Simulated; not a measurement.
**CsI: I vacancy, symmetric start**

Take a 14-atom supercell of CsI in the CsCl type structure (space group Pm-3m, No. 221; a = 4.667 Å) at its relaxed geometry as the base.

Modification: one I atom is removed, atoms relaxed at fixed cell.

All numbers come from PBE (PAW, no spin-orbit coupling). k-mesh 4×4×4 (Γ-centred); smearing 0.01 eV (Fermi–Dirac).

```csv
quantity,base,changed,shift
pressure,0.0 GPa,0.0 GPa,0.0 GPa
energy gained by relaxation,–,0.01 eV,–
largest displacement of a host atom from its site in the perfect cell,–,0.05 Å,–
mean distance from the defect site to its nearest host atoms,4.04 Å,4.06 Å,+0.02 Å
```

Perfect CsI is non-magnetic; the moment comes from the electron left by the vacancy. With one vacancy per cell, antiparallel moments on neighbouring vacancies were not tried. The cell is small, so the values are those of an ordered compound at a high defect concentration; dilute-limit values will differ. The mesh was chosen for an insulator and is coarse for the gapless case. The defect started on the symmetric site and kept its symmetry, so it may sit on a saddle. The defect cell is spin-polarised and ends with 0.8 μB, a fractional moment that hangs on the mesh and smearing.
